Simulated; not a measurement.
```xyz
36
Lattice="4.6044 0.0000 0.0000 -2.3022 3.9875 0.0000 0.0000 0.0000 67.5940" Properties=species:S:1:pos:R:3 pbc="T T T"
Mg     0.0000     0.0000     0.0018
Te     0.0000     0.0000     2.8212
Mg     0.0000     5.3167     3.7501
Te     0.0000     5.3167     6.5703
Mg     0.0000     2.6583     7.5070
Te     0.0000     2.6583    10.3269
Mg     0.0000     0.0000    11.2633
Te     0.0000     0.0000    14.0831
Mg     0.0000     5.3167    15.0239
Te     0.0000     5.3167    17.8434
Mg     0.0000     0.0000    18.7721
Te     0.0000     0.0000    21.5922
Mg     0.0000     2.6583    22.5331
Te     0.0000     2.6583    25.3525
Mg     0.0000     0.0000    26.2815
Te     0.0000     0.0000    29.1016
Mg     0.0000     5.3167    30.0384
Te     0.0000     5.3167    32.8582
Mg     0.0000     2.6583    33.7946
Te     0.0000     2.6583    36.6144
Mg     0.0000     0.0000    37.5553
Te     0.0000     0.0000    40.3747
Mg     0.0000     2.6583    41.3035
Te     0.0000     2.6583    44.1235
Mg     0.0000     5.3167    45.0644
Te     0.0000     5.3167    47.8839
Mg     0.0000     2.6583    48.8128
Te     0.0000     2.6583    51.6330
Mg     0.0000     0.0000    52.5697
Te     0.0000     0.0000    55.3896
Mg     0.0000     5.3167    56.3260
Te     0.0000     5.3167    59.1457
Mg     0.0000     2.6583    60.0866
Te     0.0000     2.6583    62.9061
Mg     0.0000     5.3167    63.8348
Te     0.0000     5.3167    66.6549
```

All values below come from PBE (plane waves to 420 eV, PAW). Scalar-relativistic, without spin–orbit coupling; with elements this heavy it can move edges by tenths of an eV. Its k-point mesh 9×9×1, Fermi–Dirac width 0.01 eV.

Problem. Which polytype is this, and how does it compare with the cubic form?

Solution. MgTe 18R (hccchc), stacking ACBACABACBABCBACBC, hexagonality 33 %, space group R3m (a stacking that need not occur in nature); -0.4 meV/atom against 3C, layer spacing over a = 0.8156 (ideal 0.8165).
